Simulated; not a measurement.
## N on monolayer 1H MoS2, one in a 3x3 cell, started at the site 'top S'

Computed with PBE (plane waves to 420 eV, PAW).

Slab: 28 atoms; k 2x2x1, smearing 0.01 eV, dipole-corrected; 1 atoms held, the rest relaxed; held to the part of the start's symmetry that mesh and held atoms allow; spin-polarised, ending with about 1.0 μB a cell; orders that need a larger cell were not tried, no spin-orbit, no U, no dispersion correction. At the end it is bonded to S. In PBE it is, or lies within 0.03 eV of, the lowest of the starts that converged.

| Quantity | Result |
|---|---|
| adsorption energy against ½ N2(g) | 87.1 kcal/mol |
| change of the step from the bottom to the top vacuum level, against the clean slab | 0.60 eV |
| energy released by relaxation | 0.74 eV |
| height of the binding atom over the mean of the host atoms within 0.3 Å of the top one | 1.526 Å |
| magnetic moment of the cell | 1.00 μB |
| nearest host atoms of the binding atom | S at 1.53 Å, S at 3.52 Å, S at 3.52 Å |
| largest move of a host atom | 0.04 Å |
| cost | roughly 22 core-minutes |

A negative adsorption energy means that the adsorbate is more stable on the surface than in its reference.
